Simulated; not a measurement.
Given:

End structure of the (111) surface of spinel ZnGa2O4 in its 1x1 cell (cut with top plane Ga, bottom plane Ga), relaxed from an ideal cut (the real face may reconstruct), outermost plane spacing 0.61 Å in the ideal cut (one of several cuts of this face), with 1 Ga a cell over the bulk's ratio:

```xyz
43
Lattice="5.9738 0.0000 0.0000 -2.9869 5.1734 0.0000 0.0000 0.0000 31.0000" Properties=species:S:1:pos:R:3 pbc="T T T"
Ga     2.9869     1.7245     8.0797
Zn     0.0000     3.4490     9.1788
O      1.6368     2.5040     9.3959
O      2.9869     0.1655     9.3959
O      4.3370     2.5040     9.3959
O      0.0000     0.0000     9.6235
Ga     4.5072     0.8468    10.5922
Ga     2.9869     3.4799    10.5922
Ga     1.4666     0.8468    10.5922
O      2.9869     1.7245    11.6088
O      1.6127     4.3801    11.7918
O      0.0000     1.5867    11.7918
O     -1.6127     4.3801    11.7918
Zn     0.0000     3.4490    12.4931
Ga     0.0000     0.0000    13.0545
Zn     2.9869     1.7245    13.6317
O      4.6155     0.7842    14.3276
O      2.9869     3.6050    14.3276
O      1.3583     0.7842    14.3276
O      0.0000     3.4490    14.4718
Ga    -1.4934     4.3112    15.5000
Ga     0.0000     1.7245    15.5000
Ga     1.4934     4.3112    15.5000
O      0.0000     0.0000    16.5282
O     -1.3583     2.6647    16.6724
O      0.0000     5.0174    16.6724
O      1.3583     2.6647    16.6724
Zn     2.9869     1.7245    17.3684
Ga     0.0000     3.4490    17.9455
Zn     0.0000     0.0000    18.5069
O     -1.3742     4.2423    19.2082
O      0.0000     1.8622    19.2082
O      1.3742     4.2423    19.2082
O      2.9869     1.7245    19.3912
Ga     1.4666     2.6022    20.4079
Ga     2.9869    -0.0310    20.4079
Ga    -1.4666     2.6022    20.4079
O      0.0000     3.4490    21.3765
O      1.6368     0.9450    21.6041
O      2.9869     3.2835    21.6041
O      4.3370     0.9450    21.6041
Zn     0.0000     0.0000    21.8211
Ga     2.9869     1.7245    22.9203
```

Model: 43-atom slab, Ga13O24Zn6, 14.6 Å thick at the start, 5x5x1 mesh, Fermi-Dirac 0.025 eV, dipole correction, all atoms relaxed; start symmetry kept, larger cells not searched; spin-polarised from one start with parallel moments (other orders not tried), ending with about 1.0 μB a cell; orders that need a larger cell were not tried, no spin-orbit, no U. The slab shows no gap over 0.04 eV on its mesh.

Estimate the ionisation potential (bulk valence edge below the top vacuum level) that PBE run with an electronic-structure code returns for this input.

6.46 eV

Estimate the work function of the top face that PBE returns for this input.

4.98 eV
